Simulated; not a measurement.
ZnSe under a change: uniaxial stress, 2 GPa tension along x

The reference is ZnSe in the zinc blende structure (space group F-43m, No. 216; a = 5.634 Å). Axes: x, y, z lie along the cube axes.

Modification: uniaxial stress, 2 GPa tension along x; all other stress components relax to zero.

Level of theory: PBEsol, no SOC, earlier PAW set. Settings: 10×10×10 k-points, 0.05 eV Fermi–Dirac smearing.

The volume per atom increases by 0.22 Å³ (22.35 Å³ → 22.57 Å³) and the space group goes from F-43m (No. 216) to I-4m2 (No. 119). The shortest interatomic distance grows by 0.93 pm to 244.9 pm and the energy grows by 5.0 meV/atom. The band gap drops by 0.117 eV (1.23 eV → 1.12 eV) and the gap character is still direct at Γ. The electron mass (principal values) goes from 0.091 mₑ (at Γ) to 0.086, 0.087, 0.093 mₑ (at Γ) and the valence-band top at Γ (three highest levels, from the VBM) becomes 0.00, 0.00, -0.21 eV (base: 0.00, 0.00, 0.00 eV). The valley order (the lowest conduction-band minima on the path, energy above the VBM, named in the base's zone) becomes Γ 1.12 eV; L along [1-11] 2.36 eV (base: Γ 1.23 eV; L along ⟨111⟩ 2.48 eV) and the strain response (xx, yy, zz) amounts to (+3.76, −1.35, −1.35) %. The secant Young's modulus along x amounts to 53 GPa and the mean lateral Poisson ratio amounts to 0.36.

Final structure:

```yaml
crystal:
  lattice:
    - [0.00000, 2.77875, 2.77875]
    - [2.92275, 0.00000, 2.77875]
    - [2.92275, 2.77875, 0.00000]
  atoms:
    - { symbol: Se, position: [0.75000, 0.75000, 0.75000] }
    - { symbol: Zn, position: [0.00000, 0.00000, 0.00000] }
```

Masses are band curvatures over ±0.01 Å⁻¹ around the edge. One number stands for values within 4 % of each other. Beyond what the load breaks, stability against distortions was not tested. k-point labels follow each cell's own Brillouin zone.
